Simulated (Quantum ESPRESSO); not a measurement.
Output of a Quantum ESPRESSO run (abridged):

```
     G-vector sticks info
     --------------------
     sticks:   dense  smooth     PW     G-vecs:    dense   smooth      PW
     Sum        1045     847    253                22371    16145    2685

     bravais-lattice index     =            2
     lattice parameter (alat)  =      12.3404  a.u.
     unit-cell volume          =     469.8206 (a.u.)^3
     number of atoms/cell      =            2
     number of atomic types    =            2
     number of electrons       =        20.00
     number of Kohn-Sham states=           14
     kinetic-energy cutoff     =      40.0000  Ry
     charge density cutoff     =     200.0000  Ry
     scf convergence threshold =      1.0E-10
     mixing beta               =       0.7000
     number of iterations used =            8  plain     mixing
     Exchange-correlation= SLA  PW   PSX  PSC
                           (   1   4  10   8   0   0   0)

     crystal axes: (cart. coord. in units of alat)
               a(1) = (  -0.500000   0.000000   0.500000 )
               a(2) = (   0.000000   0.500000   0.500000 )
               a(3) = (  -0.500000   0.500000   0.000000 )

     reciprocal axes: (cart. coord. in units 2 pi/alat)
               b(1) = ( -1.000000 -1.000000  1.000000 )
               b(2) = (  1.000000  1.000000  1.000000 )
               b(3) = ( -1.000000  1.000000 -1.000000 )

     ./sn_pbesol_v1.4.uspp.F.UPF
     Pseudo is Ultrasoft + core correction, Zval = 14.0
     Using radial grid of  891 points,  6 beta functions with:
     Q(r) pseudized with  8 coefficients,  rinner =    1.350   1.350   1.350
                                                       1.350   1.350

     ./s_pbesol_v1.4.uspp.F.UPF
     Pseudo is Ultrasoft + core correction, Zval =  6.0
     Using radial grid of  907 points,  6 beta functions with:
     Q(r) pseudized with  8 coefficients,  rinner =    1.300   1.300   1.300
                                                       1.300   1.300

     atomic species   valence    mass     pseudopotential
     Sn               14.00   118.71000     Sn( 1.00)
     S                 6.00    32.06000     S ( 1.00)

     24 Sym. Ops. (no inversion) found

   Cartesian axes

     site n.     atom                  positions (alat units)
         1        Sn     tau(   1) = (   0.0000000   0.0000000   0.0000000  )
         2        S      tau(   2) = (  -0.7500000   0.7500000   0.7500000  )

     number of k points=    10  Gaussian smearing, width (Ry)=  0.0073
                       cart. coord. in units 2pi/alat
        k(    1) = (   0.0000000   0.0000000   0.0000000), wk =   0.0160000
        k(    2) = (  -0.2000000   0.2000000  -0.2000000), wk =   0.1280000
        k(    3) = (  -0.4000000   0.4000000  -0.4000000), wk =   0.1280000
   [... 7 lines left out ...]

     Dense  grid:    22371 G-vectors     FFT dimensions: (  40,  40,  40)

     Smooth grid:    16145 G-vectors     FFT dimensions: (  36,  36,  36)

     Initial potential from superposition of free atoms

     starting charge      18.9999, renormalised to      20.0000

     Self-consistent Calculation

     iteration #  1     ecut=    40.00 Ry     beta= 0.70
     Davidson diagonalization with overlap
     ethr =  1.00E-02,  avg # of iterations =  7.6

     total energy              =    -182.65385041 Ry
     estimated scf accuracy    <       0.68198689 Ry

     iteration #  2     ecut=    40.00 Ry     beta= 0.70
     Davidson diagonalization with overlap
     ethr =  3.41E-03,  avg # of iterations =  2.0

     total energy              =    -182.80506661 Ry
     estimated scf accuracy    <       0.47944770 Ry

     iteration #  3     ecut=    40.00 Ry     beta= 0.70
     Davidson diagonalization with overlap
     ethr =  2.40E-03,  avg # of iterations =  2.0

     total energy              =    -182.92745368 Ry
     estimated scf accuracy    <       0.04872279 Ry

   [... 7 blocks of this kind left out ...]

     iteration # 11     ecut=    40.00 Ry     beta= 0.70
     Davidson diagonalization with overlap
     ethr =  2.59E-12,  avg # of iterations =  5.4

     total energy              =    -182.93454159 Ry
     estimated scf accuracy    <          1.2E-10 Ry

     iteration # 12     ecut=    40.00 Ry     beta= 0.70
     Davidson diagonalization with overlap
     ethr =  5.97E-13,  avg # of iterations =  2.1

     End of self-consistent calculation

          k = 0.0000 0.0000 0.0000 (  1989 PWs)   bands (ev):

   -16.8605 -16.8605 -16.8605 -16.8470 -16.8470  -8.2478  -0.3150   2.3412
     2.3412   2.3412   6.4826   6.4826   6.4826   9.9803

          k =-0.2000 0.2000-0.2000 (  2012 PWs)   bands (ev):

   -16.8617 -16.8591 -16.8591 -16.8468 -16.8468  -8.0788  -1.1515   2.1534
     2.1534   2.6893   6.4967   6.8095   6.8095  11.1719

   [... 8 blocks of this kind left out ...]

     the Fermi energy is     4.6937 ev

!    total energy              =    -182.93454159 Ry
     estimated scf accuracy    <          2.9E-12 Ry
     smearing contrib. (-TS)   =      -0.00000656 Ry
     internal energy E=F+TS    =    -182.93453503 Ry

     The total energy is F=E-TS. E is the sum of the following terms:
     one-electron contribution =     -89.58830314 Ry
     hartree contribution      =      54.50675336 Ry
     xc contribution           =     -50.74030735 Ry
     ewald contribution        =     -97.11267790 Ry

     convergence has been achieved in  12 iterations

     Forces acting on atoms (cartesian axes, Ry/au):

     atom    1 type  1   force =     0.00000000    0.00000000    0.00000000
     atom    2 type  2   force =     0.00000000    0.00000000   -0.00000000

     Total force =     0.000000     Total SCF correction =     0.000000

          total   stress  (Ry/bohr**3)                   (kbar)     P=      -18.28
  -0.00012429  -0.00000000   0.00000000          -18.28       -0.00        0.00
  -0.00000000  -0.00012429   0.00000000           -0.00      -18.28        0.00
   0.00000000   0.00000000  -0.00012429            0.00        0.00      -18.28

   JOB DONE.
```

Problem. What input produced this log?

Solution. Other spellings and defaults could give the same log, and not every line can be read from it. The input that was run (DFT, PBEsol, plane waves, GBRV 1.5 ultrasoft (PBESOL) pseudopotentials):

```fortran
&CONTROL
    calculation = 'scf'
    prefix = 'sns'
    outdir = './work'
    pseudo_dir = './'
    tprnfor = .true.
    tstress = .true.
/
&SYSTEM
    ibrav = 2
    celldm(1) = 12.34044072
    nat = 2
    ntyp = 2
    ecutwfc = 40
    ecutrho = 200
    occupations = 'smearing'
    smearing = 'gaussian'
    degauss = 0.0073499
/
&ELECTRONS
    conv_thr = 1.0d-10
/
ATOMIC_SPECIES
Sn   118.7100  sn_pbesol_v1.4.uspp.F.UPF
S     32.0600  s_pbesol_v1.4.uspp.F.UPF
ATOMIC_POSITIONS {angstrom}
Sn    0.00000000    0.00000000    0.00000000
S    -4.89771000    4.89771000    4.89771000
K_POINTS {automatic}
5 5 5  0 0 0
```

The starting cell comes from a database of computed structures (which also holds hypothetical and non-ambient phases and stackings), without a prior relaxation at this level.
